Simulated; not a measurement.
**By hand: energy of one crystal form of fulvene over another**

Consider the energy of one crystal form of fulvene (C₆H₆, written HC below) over another. Both are molecular crystals, with two molecules in cell A and four in cell B. The value is E(A) − E(B), in meV per atom.

A: HC (P-1), 24 atoms in the cell; this is a structure built by hand that this text hasn't matched to a measured one.
```xyz
24
Lattice="5.9846 -0.1021 -0.1391 0.1192 6.2055 -0.0300 0.3522 2.6337 6.5380" Properties=species:S:1:pos:R:3 pbc="T T T"
C      1.7297     6.6294     2.3559
C      1.7823     6.1850     3.6271
C      1.7774     4.7826     4.0682
C      1.8468     4.7734     5.4256
C      1.8973     6.1607     5.9113
C      1.8590     7.0043     4.8440
H      1.6192     1.4868     2.1514
H      1.6766     5.9329     1.5191
H      1.7275     3.9303     3.3975
H      1.8635     3.9001     6.0721
H      1.6031     3.8054     0.4222
H      1.8794     8.0895     4.8514
C      4.7263     2.1077     4.0130
C      4.6737     2.5521     2.7417
C      4.6786     3.9545     2.3007
C      4.6092     3.9637     0.9433
C      4.5587     2.5764     0.4575
C      4.5970     1.7328     1.5248
H      4.8368     7.2503     4.2174
H      4.7794     2.8042     4.8497
H      4.7285     4.8068     2.9713
H      4.5926     4.8370     0.2968
H      4.8529     4.9317     5.9467
H      4.5766     0.6476     1.5174
```

B: HC (P2₁/c), 48 atoms in the cell; this is a structure built by hand that this text hasn't matched to a measured one. Conventional cell: a = 11.6550 Å, b = 5.3757 Å, c = 7.7577 Å, α = 90.00°, β = 92.47°, γ = 90.00°.

Method: PAW, neutral cells at 0 K with nuclei at rest, on structures from PBE+D3(BJ). The program runs with its default PAW set. Other levels take these structures. The lattices are those relaxed with PBE+D3(BJ), so at other levels the solids can be strained. Larger cells are relaxed from a start prepared with the learned potential CHGNet, on a coarser mesh till forces fall under 0.03 eV/Å, which some starts already meet.

Total energies of the cells in eV, at zero smearing width. They compare only within one column; the weights balance every element.

| cell | atoms | weight | r2SCAN+D4 |
|---|---|---|---|
| A: HC (P-1) | 24 | +2 | -3209.48057 |
| B: HC (P2₁/c) | 48 | −1 | -6419.06582 |

r2SCAN+D4: 2 × (-3209.48057) − (-6419.06582) = 0.105 eV; dividing by 48 atoms gives 2 meV/atom.
